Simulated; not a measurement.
```
CELL_PARAMETERS angstrom
     -6.18449     6.18689     6.18135
      6.18802    -6.18211     6.18010
      6.18435     6.18197    -6.17657
ATOMIC_POSITIONS crystal
  In 0.01289 0.24966 0.74287
  In 0.00650 0.49964 0.50070
  In 0.99825 0.74179 0.24146
  In 0.23837 0.97924 0.73667
  In 0.00113 0.99427 0.00085
  In 0.24408 0.24931 0.49989
  In 0.24410 0.49852 0.24867
  In 0.49299 0.75315 0.75107
  In 0.24202 0.74959 0.99128
  In 0.48730 0.98775 0.48867
  In 0.50005 0.25144 0.26506
  In 0.75656 0.51931 0.75759
  In 0.50108 0.51443 0.00181
  In 0.74800 0.74895 0.49777
  In 0.75774 0.00736 0.25830
  In 0.77015 0.25665 0.01961
  As 0.24842 0.50426 0.99986
  P  0.24519 0.74333 0.74635
  As 0.24158 0.99407 0.49286
  Sb 0.49846 0.24896 0.00066
  As 0.24569 0.24914 0.25128
  As 0.49738 0.50435 0.74777
  As 0.49586 0.74529 0.49851
  As 0.75246 0.99704 0.00322
  As 0.49726 0.99499 0.24550
  Sb 0.75330 0.25202 0.74961
  As 0.75655 0.50415 0.50367
  P  0.00289 0.75268 0.00200
  As 0.75512 0.75473 0.25197
  As 0.99921 0.99599 0.74848
  P  0.00274 0.25295 0.49828
  P  0.00667 0.50499 0.25770
```

The mixing enthalpy is taken against the end members in the zinc blende type, relaxed in the same cell and mesh.

Level of theory: PBE (plane waves to 420 eV, PAW). Spin–orbit coupling is left out; with elements this heavy it can move edges by tenths of an eV. Its k-point mesh 3×3×3, Fermi–Dirac width 0.01 eV.

### Question
Give the composition and order of this alloy cell, and its volume, bond lengths, mixing enthalpy and gap.

### Answer
A 32-atom cell of In(P,As,Sb) started in the zinc blende structure, site fractions P 0.250, As 0.625, Sb 0.125, short-range order -0.08 among the nearest mixed sites of the first mixed sublattice (0 is random, a negative value favours unlike neighbours), space group P1 at the end.
* **volume per atom**: 29.56 Å³
* **As–In bonds (within 1.22 times the sum of covalent radii)**: 2.681 Å on average, from 2.662 to 2.704 (40)
* **In–P bonds (within 1.22 times the sum of covalent radii)**: 2.605 Å on average, from 2.585 to 2.628 (16)
* **In–Sb bonds (within 1.22 times the sum of covalent radii)**: 2.823 Å on average, from 2.814 to 2.837 (8)
* **mixing enthalpy per site of the mixed sublattice**: 23 meV
* **departure of the mean lattice parameter from Vegard's line**: under 0.15 %, inside the noise of the relaxations
* **PBE gap over the mesh and listed points off it**: closed or nearly so
